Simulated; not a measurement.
bcc Mo (1 1 0) on Si0.875Ge0.125, ordered (0 0 1), P on 4 of 4 substrate sites at each interface (film strained to the substrate, started from cuts of the bulks and a machine-learned relaxation; slabs P8Ge2Si26 and Mo45, which can lie off the formulas)

A periodic stack without vacuum, bcc Mo (1 1 0) on Si0.875Ge0.125, ordered (0 0 1), P on 4 of 4 substrate sites at each interface (film strained to the substrate, started from cuts of the bulks and a machine-learned relaxation; slabs P8Ge2Si26 and Mo45, which can lie off the formulas): substrate slab P8Ge2Si26, film Mo45, surface cells [[-1, 1], [-1, -1]] and [[-4, -1], [-3, -3]], film strained by -5.3 and +0.5 %, outermost planes GeSi/GeSi and Mo/Mo as cut, which need not be the usual terminations and can put a slab off its formula.

The start was prepared with a machine-learned potential, and the result is one local minimum, with the in-plane cell held and forces under 0.04 eV/Å; the film can end far from its bulk form.

Level of theory: PBE (plane waves to 420 eV, PAW). Spin–orbit coupling is left out; the runs are not spin-polarised; PBE gaps are too small against experiment. Its k-point mesh 4×4×1, Fermi–Dirac width 0.05 eV.

The interface area is 60.5 Å² and the period is 23.31 Å. The heights between the nearest atoms of the two slabs at the two interfaces is 1.47 and 1.74 Å. The Mo–P contacts across the interfaces within 1.22 times the sum of covalent radii is 25, mean 2.53 Å and the Mo–Si contacts across the interfaces within 1.22 times the sum of covalent radii is 9, mean 2.66 Å.

```yaml
crystal:
  lattice:
    - [7.77860, 0.00002, 0.02969]
    - [-0.00021, 7.77874, 0.04312]
    - [0.08754, 2.04463, 23.32304]
  atoms:
    - { symbol: P, position: [0.44819, 0.44618, 0.04511] }
    - { symbol: P, position: [0.03389, 0.98980, 0.04432] }
    - { symbol: P, position: [0.45107, 0.03269, 0.04601] }
    - { symbol: P, position: [0.03804, 0.45990, 0.04856] }
    - { symbol: Ge, position: [0.50396, 0.42009, 0.26817] }
    - { symbol: Ge, position: [0.99708, 0.90905, 0.27209] }
    - { symbol: Si, position: [0.52093, 0.91342, 0.27393] }
    - { symbol: Si, position: [0.00909, 0.43422, 0.26737] }
    - { symbol: Si, position: [0.50426, 0.22101, 0.10924] }
    - { symbol: Si, position: [0.02254, 0.71501, 0.09298] }
    - { symbol: Si, position: [0.52494, 0.73337, 0.07209] }
    - { symbol: Si, position: [0.00973, 0.20531, 0.10347] }
    - { symbol: Si, position: [0.76159, 0.19800, 0.15946] }
    - { symbol: Si, position: [0.28308, 0.71336, 0.14531] }
    - { symbol: Si, position: [0.25189, 0.19392, 0.16398] }
    - { symbol: Si, position: [0.75460, 0.70248, 0.14333] }
    - { symbol: Si, position: [0.75308, 0.92185, 0.20881] }
    - { symbol: Si, position: [0.25576, 0.45205, 0.20793] }
    - { symbol: Si, position: [0.26765, 0.92140, 0.21659] }
    - { symbol: Si, position: [0.76001, 0.44729, 0.20911] }
    - { symbol: P, position: [0.45609, 0.29483, 0.49661] }
    - { symbol: P, position: [0.98380, 0.84680, 0.48558] }
    - { symbol: P, position: [0.51865, 0.86879, 0.48529] }
    - { symbol: P, position: [0.05574, 0.41065, 0.49788] }
    - { symbol: Si, position: [0.51607, 0.15284, 0.33106] }
    - { symbol: Si, position: [0.99776, 0.64260, 0.33464] }
    - { symbol: Si, position: [0.51763, 0.64697, 0.33051] }
    - { symbol: Si, position: [0.99781, 0.16562, 0.32469] }
    - { symbol: Si, position: [0.76192, 0.22555, 0.38698] }
    - { symbol: Si, position: [0.26203, 0.64457, 0.38383] }
    - { symbol: Si, position: [0.24835, 0.12748, 0.38053] }
    - { symbol: Si, position: [0.74942, 0.53963, 0.38956] }
    - { symbol: Si, position: [0.81039, 0.11442, 0.48543] }
    - { symbol: Si, position: [0.25538, 0.36973, 0.43186] }
    - { symbol: Si, position: [0.25163, 0.87070, 0.44475] }
    - { symbol: Si, position: [0.69414, 0.59509, 0.48724] }
    - { symbol: Mo, position: [0.91647, 0.94520, 0.57952] }
    - { symbol: Mo, position: [0.58039, 0.05793, 0.56306] }
    - { symbol: Mo, position: [0.91995, 0.61543, 0.56436] }
    - { symbol: Mo, position: [0.58284, 0.71988, 0.57935] }
    - { symbol: Mo, position: [0.90561, 0.26928, 0.57547] }
    - { symbol: Mo, position: [0.24997, 0.83930, 0.56089] }
    - { symbol: Mo, position: [0.58917, 0.39721, 0.57654] }
    - { symbol: Mo, position: [0.25608, 0.50475, 0.57328] }
    - { symbol: Mo, position: [0.24329, 0.16957, 0.57261] }
    - { symbol: Mo, position: [0.74113, 0.14002, 0.67321] }
    - { symbol: Mo, position: [0.41311, 0.24981, 0.66989] }
    - { symbol: Mo, position: [0.74743, 0.80724, 0.67072] }
    - { symbol: Mo, position: [0.41114, 0.91941, 0.66846] }
    - { symbol: Mo, position: [0.75274, 0.47285, 0.67310] }
    - { symbol: Mo, position: [0.08242, 0.02896, 0.67011] }
    - { symbol: Mo, position: [0.41232, 0.58627, 0.67099] }
    - { symbol: Mo, position: [0.08423, 0.69759, 0.66905] }
    - { symbol: Mo, position: [0.08027, 0.36567, 0.66974] }
    - { symbol: Mo, position: [0.57804, 0.33696, 0.76958] }
    - { symbol: Mo, position: [0.24545, 0.44654, 0.76859] }
    - { symbol: Mo, position: [0.57726, 0.00362, 0.76838] }
    - { symbol: Mo, position: [0.24511, 0.11417, 0.76817] }
    - { symbol: Mo, position: [0.57558, 0.67077, 0.76843] }
    - { symbol: Mo, position: [0.91261, 0.22258, 0.76893] }
    - { symbol: Mo, position: [0.24522, 0.78055, 0.76806] }
    - { symbol: Mo, position: [0.91300, 0.89003, 0.76882] }
    - { symbol: Mo, position: [0.91268, 0.55667, 0.76787] }
    - { symbol: Mo, position: [0.41088, 0.52911, 0.86729] }
    - { symbol: Mo, position: [0.07903, 0.63974, 0.86667] }
    - { symbol: Mo, position: [0.40941, 0.19851, 0.86842] }
    - { symbol: Mo, position: [0.07684, 0.30680, 0.86753] }
    - { symbol: Mo, position: [0.40734, 0.86517, 0.86779] }
    - { symbol: Mo, position: [0.73942, 0.42100, 0.86527] }
    - { symbol: Mo, position: [0.07465, 0.97577, 0.86611] }
    - { symbol: Mo, position: [0.74260, 0.08610, 0.86761] }
    - { symbol: Mo, position: [0.74357, 0.75325, 0.86379] }
    - { symbol: Mo, position: [0.23680, 0.72850, 0.96057] }
    - { symbol: Mo, position: [0.91176, 0.83878, 0.96221] }
    - { symbol: Mo, position: [0.23906, 0.39666, 0.96957] }
    - { symbol: Mo, position: [0.89698, 0.50816, 0.95956] }
    - { symbol: Mo, position: [0.24350, 0.05813, 0.96844] }
    - { symbol: Mo, position: [0.57675, 0.61540, 0.96398] }
    - { symbol: Mo, position: [0.90055, 0.17563, 0.96273] }
    - { symbol: Mo, position: [0.57544, 0.27374, 0.96704] }
    - { symbol: Mo, position: [0.58370, 0.93749, 0.96251] }
```
